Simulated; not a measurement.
zinc blende BeSe, (110) cell, strained to ZnS (held in plane at the lattice of ZnS): strain +5.13 and +5.12 % in plane, -1.87 % along the normal after relaxing.

```yaml
crystal:
  lattice:
    - [3.84930, 0.00000, 0.00000]
    - [0.00000, 5.44334, 0.00000]
    - [0.00000, 0.00000, 3.59289]
  atoms:
    - { symbol: Be, position: [0.00000, 0.00189, 0.00000] }
    - { symbol: Se, position: [0.50000, 0.24811, 0.00000] }
    - { symbol: Be, position: [0.50000, 0.50189, 0.50000] }
    - { symbol: Se, position: [0.00000, 0.74811, 0.50000] }
```

Methods: PBE (plane waves to 420 eV, PAW); HSE06 (plane waves to 420 eV, PAW). Geometries and values that name no level are of the first. Spin–orbit coupling is left out; PBE gaps are too small against experiment. Its k-point mesh 8×6×9, Fermi–Dirac width 0.01 eV. HSE06 ran on meshes of its own (5×4×6); its edges and gaps are taken over the mesh and over extra points off it, mostly where PBE has its edges.

All levels ran on one geometry.

| level | mesh | gap (eV) | valence edge over the mean potential (eV) | conduction edge (eV) |
|---|---|---|---|---|
| PBE | 8×6×9 | 2.48 | 1.47 | 3.96 |
| HSE06 | 5×4×6 | ? | ? | ? |

Task: Fill in the missing entries.

Result: 
- HSE06, gap (eV): 3.31
- HSE06, valence edge over the mean potential (eV): 0.91
- HSE06, conduction edge (eV): 4.22
